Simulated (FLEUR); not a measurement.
## Several settings converged on a (111) slab of Ge (cut from a parent of space group no. 227; 4 atoms in the cell)

```yaml
crystal:
  lattice:
    - [4.02081, 0.00000, 0.00000]
    - [2.01041, 3.48213, 0.00000]
    - [0.00000, 0.00000, 19.74521]
  atoms:
    - { symbol: Ge, position: [0.25000, 0.25000, 0.35452] }
    - { symbol: Ge, position: [0.25000, 0.25000, 0.47922] }
    - { symbol: Ge, position: [0.58333, 0.58333, 0.52079] }
    - { symbol: Ge, position: [0.58333, 0.58333, 0.64548] }
```

Base method: PBE, all-electron FLAPW (FLEUR, film geometry), scalar-relativistic valence run with FLEUR.

Base settings: Kmax = 3.8 1/bohr; GmaxXC = 11.4 1/bohr; xcFunctional = pbe; jspins = 1; l_soc = F; mode = hist; fermiSmearingEnergy = 0.00036749 Htr; mesh (inpgen div1-3) = 3 3 1; inpgen gamma flag = false; Gmax = 11.4 1/bohr.

Core times come from one kind of shared machine, to one figure; runs under 30 s give none.

**The basis cutoff**

Moved along: Gmax, GmaxXC.

The mesh stays at the base's, so the ladder's end is converged at best in this setting alone.

Only quantities that move along the ladder and can be compared are tabulated.

```csv
Kmax,free energy less the last step's (meV/atom),core time / last (rough)
2.69 1/bohr,3307.93,–
2.94 1/bohr,1678.90,0.07
3.18 1/bohr,852.82,0.06
3.5 1/bohr,330.27,0.1
3.8 1/bohr,122.40,0.08
4.16 1/bohr,38.02,0.1
4.65 1/bohr,7.63,0.2
5.37 1/bohr,0.00,1
```

Coarsest Kmax that holds the free energy within 5 meV/atom: not settled: the last two steps still differ by 7.6 meV/atom, over half the tolerance, so the ladder does not show it.

**The setting dTilda**

The mesh stays at the base's, so the ladder's end is converged at best in this setting alone.

Only quantities that move along the ladder and can be compared are tabulated.

```csv
dTilda,free energy less the last step's (meV/atom),core time / last (rough)
16.98 bohr,98.57,0.4
17.98 bohr,33.04,0.4
18.98 bohr,26.65,0.7
19.98 bohr,13.83,0.4
21.98 bohr,0.00,1
```

Coarsest dTilda that holds the free energy within 5 meV/atom: not settled: the last two steps still differ by 14 meV/atom, over half the tolerance, so the ladder does not show it.

On the base run: the starting cell has typed, rounded lattice constants, without a prior relaxation at this level. The slab is cut from that crystal, and its faces are unrelaxed. Its lattice was rescaled by up to half a per cent. Spin polarisation is off, though cut faces can carry moments. Values depend on the basis (sphere radii, cutoffs, local orbitals), which need not be converged.
